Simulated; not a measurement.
A structure of (SrTiO3)4/(KTaO3)4 cubic perovskite (001) superlattice on SrTiO3 (untilted, as the cell's symmetry holds it, where a distortion can lie lower) off equilibrium:

```yaml
crystal:
  lattice:
    - [3.93647, 0.00000, 0.00000]
    - [0.00000, 3.93647, 0.00000]
    - [0.00000, 0.00000, 32.10325]
  atoms:
    - { symbol: Sr, position: [0.00000, 0.00000, 0.00000] }
    - { symbol: O, position: [0.50000, 0.50000, 0.00000] }
    - { symbol: Ti, position: [0.50000, 0.50000, 0.06131] }
    - { symbol: O, position: [0.50000, 0.00000, 0.06131] }
    - { symbol: O, position: [0.00000, 0.50000, 0.06131] }
    - { symbol: Sr, position: [0.00000, 0.00000, 0.12262] }
    - { symbol: O, position: [0.50000, 0.50000, 0.12262] }
    - { symbol: Ti, position: [0.50000, 0.50000, 0.18393] }
    - { symbol: O, position: [0.50000, 0.00000, 0.18393] }
    - { symbol: O, position: [0.00000, 0.50000, 0.18393] }
    - { symbol: Sr, position: [0.00000, 0.00000, 0.24524] }
    - { symbol: O, position: [0.50000, 0.50000, 0.24524] }
    - { symbol: Ti, position: [0.50000, 0.50000, 0.30655] }
    - { symbol: O, position: [0.50000, 0.00000, 0.30655] }
    - { symbol: O, position: [0.00000, 0.50000, 0.30655] }
    - { symbol: Sr, position: [0.00000, 0.00000, 0.36786] }
    - { symbol: O, position: [0.50000, 0.50000, 0.36786] }
    - { symbol: Ti, position: [0.50000, 0.50000, 0.42917] }
    - { symbol: O, position: [0.50000, 0.00000, 0.42917] }
    - { symbol: O, position: [0.00000, 0.50000, 0.42917] }
    - { symbol: K, position: [0.00000, 0.00000, 0.49167] }
    - { symbol: O, position: [0.50000, 0.50000, 0.49167] }
    - { symbol: Ta, position: [0.50000, 0.50000, 0.55536] }
    - { symbol: O, position: [0.50000, 0.00000, 0.55536] }
    - { symbol: O, position: [0.00000, 0.50000, 0.55536] }
    - { symbol: K, position: [0.00000, 0.00000, 0.61905] }
    - { symbol: O, position: [0.50000, 0.50000, 0.61905] }
    - { symbol: Ta, position: [0.50000, 0.50000, 0.68274] }
    - { symbol: O, position: [0.50000, 0.00000, 0.68274] }
    - { symbol: O, position: [0.00000, 0.50000, 0.68274] }
    - { symbol: K, position: [0.00000, 0.00000, 0.74643] }
    - { symbol: O, position: [0.50000, 0.50000, 0.74643] }
    - { symbol: Ta, position: [0.50000, 0.50000, 0.81012] }
    - { symbol: O, position: [0.50000, 0.00000, 0.81012] }
    - { symbol: O, position: [0.00000, 0.50000, 0.81012] }
    - { symbol: K, position: [0.00000, 0.00000, 0.87381] }
    - { symbol: O, position: [0.50000, 0.50000, 0.87381] }
    - { symbol: Ta, position: [0.50000, 0.50000, 0.93750] }
    - { symbol: O, position: [0.50000, 0.00000, 0.93750] }
    - { symbol: O, position: [0.00000, 0.50000, 0.93750] }
```

Level of theory: PBE (plane waves to 420 eV, PAW). No spin–orbit coupling; the runs are not spin-polarised. Its k-point mesh 9×9×1, Fermi–Dirac width 0.05 eV.

Problem. What forces act on the atoms (eV/Å, in the order given), and what is the pressure?

Solution. 
| atom | Fx | Fy | Fz |
|---|---|---|---|
| Sr1 | 0.000 | 0.000 | 0.886 |
| O2 | 0.000 | 0.000 | -1.160 |
| Ti3 | 0.000 | 0.000 | 1.994 |
| O4 | 0.000 | 0.000 | -0.579 |
| O5 | 0.000 | 0.000 | -0.579 |
| Sr6 | 0.000 | 0.000 | 0.513 |
| O7 | 0.000 | 0.000 | -1.102 |
| Ti8 | 0.000 | 0.000 | 1.318 |
| O9 | 0.000 | 0.000 | -0.373 |
| O10 | 0.000 | 0.000 | -0.373 |
| Sr11 | 0.000 | 0.000 | 0.467 |
| O12 | 0.000 | 0.000 | -1.035 |
| Ti13 | 0.000 | 0.000 | 1.306 |
| O14 | 0.000 | 0.000 | -0.371 |
| O15 | 0.000 | 0.000 | -0.371 |
| Sr16 | 0.000 | 0.000 | 0.586 |
| O17 | 0.000 | 0.000 | -0.978 |
| Ti18 | 0.000 | 0.000 | 1.702 |
| O19 | 0.000 | 0.000 | -0.775 |
| O20 | 0.000 | 0.000 | -0.775 |
| K21 | 0.000 | 0.000 | -0.244 |
| O22 | 0.000 | 0.000 | 1.123 |
| Ta23 | 0.000 | 0.000 | -1.883 |
| O24 | 0.000 | 0.000 | 0.347 |
| O25 | 0.000 | 0.000 | 0.347 |
| K26 | 0.000 | 0.000 | -0.226 |
| O27 | 0.000 | 0.000 | 1.276 |
| Ta28 | 0.000 | 0.000 | -1.672 |
| O29 | 0.000 | 0.000 | 0.331 |
| O30 | 0.000 | 0.000 | 0.331 |
| K31 | 0.000 | 0.000 | -0.234 |
| O32 | 0.000 | 0.000 | 1.232 |
| Ta33 | 0.000 | 0.000 | -1.722 |
| O34 | 0.000 | 0.000 | 0.357 |
| O35 | 0.000 | 0.000 | 0.357 |
| K36 | 0.000 | 0.000 | -0.358 |
| O37 | 0.000 | 0.000 | 1.135 |
| Ta38 | 0.000 | 0.000 | -2.299 |
| O39 | 0.000 | 0.000 | 0.749 |
| O40 | 0.000 | 0.000 | 0.749 |

Pressure: 3.65 GPa.
